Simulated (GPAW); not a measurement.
GPAW is run on Be5Pd (F-43m, 6 atoms in the cell), and the run fails. The aim is a self-consistent single point with DFT PBEsol, plane waves, GPAW PAW datasets PBEsol (made by gpaw-setup).

Cell that was meant: a = 4.1753 Å, b = 4.1753 Å, c = 4.1753 Å, α = 60.00°, β = 60.00°, γ = 60.00°.

Part of the input:

```python
calc = GPAW(mode={'name': 'pw', 'ecut': 850},
            xc='PBEsol',
            kpts={'size': (10, 10, 10), 'gamma': True},
            occupations={'name': 'cold', 'width': 0.136},
            nbands=-12,
            symmetry={'symmorphic': False, 'tolerance': 0.0005},
            maxiter=100)
```

The program printed (abridged):

```
Input parameters:
  kpts: {gamma: True,
         size: (10, 10, 10)}
  maxiter: 100
  mode: {ecut: 850,
         name: pw}
  nbands: -12
  occupations: {name: cold,
                width: 0.136}
  symmetry: {symmorphic: False,
             tolerance: 0.0005}
  xc: PBEsol

species:
  Be:
    name: Beryllium
    Z: 4.0
    valence: 2
    core: 2
    charge: 0.0
    file: Be.PBEsol.gz

    # Using partial waves for Be as LCAO basis

  Pd:
    name: Palladium
    Z: 46.0
    valence: 16
    core: 30
    charge: 0.0
    file: Pd.PBEsol.gz

    # Using partial waves for Pd as LCAO basis

Reference energy: -139138.232868  # eV

Spin-paired calculation

Convergence criteria:
 Maximum [total energy] change in last 3 cyles: 0.0005 eV / valence electron
 Maximum integral of absolute [dens]ity change: 0.0001 electrons / valence electron
 Maximum integral of absolute [eigenst]ate change: 4e-08 eV^2 / valence electron
 Maximum number of scf [iter]ations: 100

Symmetries present (total): 24
Symmetries with fractional translations: 0
1000 k-points: 10 x 10 x 10 Monkhorst-Pack grid + [1/20,1/20,1/20]
47 k-points in the irreducible part of the Brillouin zone
       k-points in crystal coordinates                weights
   0:     0.00000000    0.00000000    0.00000000          1/1000
   1:     0.10000000    0.10000000    0.00000000          6/1000
   2:     0.10000000    0.10000000    0.10000000          8/1000
   [... 7 lines left out ...]
          ...
  46:     0.50000000    0.50000000    0.50000000          4/1000

Wave functions: Plane wave expansion
  Cutoff energy: 850.000 eV
  Number of coefficients (min, max): 2850, 2914
  Pulay-stress correction: 0.000000 eV/Ang^3 (de/decut=0.000000)

Traceback (most recent call last):
   [... frames left out ...]
ValueError: Unknown occupation number object name: cold
```

Question: Read the log: what does the program object to, and what is the fix?

Answer: The program does not know the value 'cold' for the smearing scheme; the key 'name' itself is valid. To fix it, give a scheme by a name that GPAW knows: 'marzari-vanderbilt' for cold smearing, or another scheme such as 'methfessel-paxton'. The program stopped before any SCF iteration.

An input that runs soundly differs in these lines (not the only fix; some lines may just follow from the change or write a value another way):
```diff
-            occupations={'name': 'cold', 'width': 0.136},
+            occupations={'name': 'methfessel-paxton', 'width': 0.136, 'order': 1},
```

With that input, the run converged in 26 iterations: free energy E − TS (from the program's reference atoms) -26.4743 eV; Fermi level (on the code's own zero) 8.59 eV; pressure 3.62 GPa; largest force (vector length) 0.053 eV/Å (DFT PBEsol, plane waves, GPAW PAW datasets PBEsol (made by gpaw-setup)).

On the sound input: the starting cell comes from a database of computed structures (which also holds hypothetical and non-ambient phases and stackings), without a prior relaxation at this level. Its lattice was rescaled by a random factor within 2.5 % of one. Spin polarisation is off. With a pressure of about 4 GPa the cell is away from its equilibrium volume at this level.
